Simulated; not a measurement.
Starting geometry of a relaxation of a model of amorphous Hf$_{18}$O$_{38}$Ge, as a machine-learned potential (CHGNet) left it. It is a model cell: composition and starting density were chosen by hand, and all elements were melted together.

```yaml
crystal:
  lattice:
    - [9.05081, 0.00000, 0.00000]
    - [0.00000, 9.05081, 0.00000]
    - [0.00000, 0.00000, 9.05081]
  atoms:
    - { symbol: Hf, position: [0.51821, 0.91292, 0.27360] }
    - { symbol: Hf, position: [0.75497, 0.58409, 0.37900] }
    - { symbol: Hf, position: [0.43721, 0.28523, 0.81991] }
    - { symbol: Hf, position: [0.15417, 0.77802, 0.07416] }
    - { symbol: Hf, position: [0.82416, 0.66642, 0.76894] }
    - { symbol: Hf, position: [0.60082, 0.22882, 0.40895] }
    - { symbol: Hf, position: [0.21335, 0.07033, 0.35268] }
    - { symbol: Hf, position: [0.53489, 0.61494, 0.07962] }
    - { symbol: Hf, position: [0.62247, 0.92842, 0.90759] }
    - { symbol: Hf, position: [0.88931, 0.07666, 0.17002] }
    - { symbol: Hf, position: [0.73576, 0.34607, 0.01815] }
    - { symbol: Hf, position: [0.44864, 0.63214, 0.53873] }
    - { symbol: Hf, position: [0.19387, 0.55087, 0.79521] }
    - { symbol: Hf, position: [0.92750, 0.34322, 0.64062] }
    - { symbol: Hf, position: [0.10794, 0.15988, 0.88246] }
    - { symbol: Hf, position: [0.85682, 0.98923, 0.54730] }
    - { symbol: Hf, position: [0.09005, 0.63292, 0.45744] }
    - { symbol: Hf, position: [0.24485, 0.43912, 0.18370] }
    - { symbol: O, position: [0.43229, 0.86091, 0.48376] }
    - { symbol: O, position: [0.06001, 0.98467, 0.03328] }
    - { symbol: O, position: [0.90275, 0.76384, 0.44605] }
    - { symbol: O, position: [0.74595, 0.52440, 0.15795] }
    - { symbol: O, position: [0.78288, 0.20867, 0.53809] }
    - { symbol: O, position: [0.08914, 0.62498, 0.21765] }
    - { symbol: O, position: [0.43089, 0.12153, 0.30463] }
    - { symbol: O, position: [0.78946, 0.89253, 0.74289] }
    - { symbol: O, position: [0.67740, 0.64655, 0.59844] }
    - { symbol: O, position: [0.55300, 0.43873, 0.93402] }
    - { symbol: O, position: [0.68397, 0.99430, 0.40650] }
    - { symbol: O, position: [0.81604, 0.42802, 0.81134] }
    - { symbol: O, position: [0.45609, 0.42716, 0.18802] }
    - { symbol: O, position: [0.23632, 0.69648, 0.62836] }
    - { symbol: O, position: [0.93570, 0.45627, 0.43130] }
    - { symbol: O, position: [0.97038, 0.12209, 0.71272] }
    - { symbol: O, position: [0.73058, 0.23153, 0.21913] }
    - { symbol: O, position: [0.25341, 0.33275, 0.96564] }
    - { symbol: O, position: [0.31449, 0.08437, 0.83124] }
    - { symbol: O, position: [0.13521, 0.34038, 0.72523] }
    - { symbol: O, position: [0.15174, 0.25794, 0.25592] }
    - { symbol: O, position: [0.68614, 0.70326, 0.93343] }
    - { symbol: O, position: [0.29928, 0.61827, 0.00272] }
    - { symbol: O, position: [0.98685, 0.03530, 0.36211] }
    - { symbol: O, position: [0.00195, 0.56940, 0.65863] }
    - { symbol: O, position: [0.28732, 0.53810, 0.39933] }
    - { symbol: O, position: [0.59243, 0.44184, 0.45120] }
    - { symbol: O, position: [0.93748, 0.24028, 0.01562] }
    - { symbol: O, position: [0.03234, 0.69060, 0.90418] }
    - { symbol: O, position: [0.48358, 0.16624, 0.61538] }
    - { symbol: O, position: [0.20680, 0.02722, 0.56506] }
    - { symbol: O, position: [0.61454, 0.16109, 0.91474] }
    - { symbol: O, position: [0.56463, 0.69354, 0.30288] }
    - { symbol: O, position: [0.47156, 0.84460, 0.06032] }
    - { symbol: O, position: [0.39605, 0.48021, 0.70433] }
    - { symbol: O, position: [0.26043, 0.88647, 0.24460] }
    - { symbol: O, position: [0.47578, 0.85581, 0.75653] }
    - { symbol: O, position: [0.72950, 0.94231, 0.11820] }
    - { symbol: Ge, position: [0.38270, 0.98900, 0.64629] }
```

The numbers are results of PBE, scalar-relativistic without spin-orbit coupling (plane waves to 420 eV, PAW), not measurements. Sampling: the zone centre alone; Fermi-Dirac width 0.02 eV; no spin polarisation. The cell may change its volume, not its shape.

Neighbours within Hf-Hf 3.34 Å, Hf-O 2.80 Å, Hf-Ge 2.99 Å, O-O 1.58 Å, O-Ge 2.23 Å, Ge-Ge 2.81 Å count as bonded. Two cations that share two anions don't count as bonded, nor two that share one unless they lie closer than Hf-Hf 3.25 Å, Hf-Ge 2.91 Å, Ge-Ge 2.57 Å.

Task: What does the relaxation do?

Result: The energy falls by 11 meV/atom in 20 steps, and the largest force component goes from 0.39 to 0.027 eV/Å. The run converged. The volume changes by +4.5 %, to 774.8 Å³ (the energy change holds a step of up to some meV/atom where a fresh plane-wave basis is taken at the new cell). Stress components of up to 2.2 GPa stay. Mean coordination at one set of cut-offs (metal atoms count anions alone where O, N, F or Cl are present): Hf 6.06 to 6.06, O 3.00 to 3.00, Ge 5.00 to 5.00.

Task: Which 12 atoms move most, and how (Å, apart from the cell's own change and a common shift)?

Result: 
```csv
atom,dx,dy,dz
O56,0.63,0.04,-0.36
O52,0.38,0.07,0.24
O55,0.00,0.30,0.25
O20,0.29,0.16,0.07
Hf1,-0.15,-0.13,0.26
O19,0.06,-0.16,0.24
Hf10,0.20,0.17,-0.02
O36,-0.09,0.22,-0.09
O41,0.01,0.23,0.00
Hf12,-0.11,-0.20,-0.05
Hf9,0.19,0.02,0.10
O37,-0.04,0.21,-0.06
```
